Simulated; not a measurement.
**Amorphous Zr$_{20}$O$_{40}$H$_{2}$**

Preparation: random packing, a CHGNet melt and quench, and a DFT relaxation. O atoms were pushed apart under 1.9 Å during the dynamics, to hinder bonds among them. The hot cell started wider than the set density and was brought back towards it in steps. It is the lowest in DFT energy of 2 quenches. It is a model cell: composition and starting density were chosen by hand, and all elements were melted together. No dispersion term was used. Cycles of charging and discharging annealed it further.

Methods: PBE, scalar-relativistic without spin-orbit coupling; r2SCAN, scalar-relativistic without spin-orbit coupling; HSE06, scalar-relativistic without spin-orbit coupling. Geometry, pressure, stress and energy are those of the PBE run. Its sampling: a 2×2×2 Γ-centred mesh; Fermi-Dirac width 0.02 eV; no spin polarisation. Other functionals are single points at the zone centre (r2SCAN at 500 eV; exact exchange cut at the cell's faces), free to take moments where seeds were set. The usual formal charges leave 2 electrons over, so the level spacing at the Fermi energy parts defect or band states and needn't be the band gap.

```yaml
number_of_atoms_in_the_cell: 62
Density (volume relaxed, without dispersion): 5.21 g/cm³
volume_per_atom: 12.67 Å³
Pressure on a 2×2×2 Γ-centred mesh: 2.31 GPa
Largest force and stress component on that mesh (the relaxation ran on the zone centre alone): 0.15 eV/Å and 5.2 GPa
Energy relative to monoclinic ZrO2 + H2 gas (lowest mix at this level among the phases computed, not always the ambient ones): 19.4 kJ/mol of atoms
Level spacing at the Fermi energy on a 2×2×2 Γ-centred mesh (PBE): 0.95 eV
Level spacing at the Fermi energy at the zone centre (PBE): 0.94 eV
Level spacing at the Fermi energy at the zone centre (r2SCAN): 1.12 eV
Level spacing at the Fermi energy at the zone centre (HSE06): 1.68 eV
```

Bonds are counted up to Zr-Zr 3.41 Å, Zr-O 2.62 Å, Zr-H 2.27 Å, O-O 1.58 Å, O-H 1.16 Å, H-H 0.90 Å. Two cations that share two anions don't count as bonded, nor two that share one unless they lie closer than Zr-Zr 3.32 Å.

* **Mean coordination of Zr by anions**: 6.20 (3 with 5, 10 with 6, 7 with 7)
* **Mean coordination of O**: 3.15 (2 with 2, 30 with 3, 8 with 4)
* **Mean coordination of H**: 1.00 (2 with 1)
* **Mean Zr-O bond**: 2.153 Å (spread 0.126 Å, 124 counted)
* **Mean O-H bond**: 1.024 Å (spread 0.021 Å, 2 counted)

Its density started from a set value of 5.24 g/cm³. The simulated quench (nominally 630 K/ps over its main leg) is rapid and tends to freeze in more defects than a deposited or slowly cooled glass has. A cell of this size samples the disorder only roughly. The volume was free in the relaxation, at fixed shape. Stress components on the final sampling reach 5.2 GPa. On a 2×2×2 Γ-centred mesh force components of up to 0.15 eV/Å stay, since the relaxation ran on the zone centre alone. Cycles of charging lowered its energy after that relaxation.
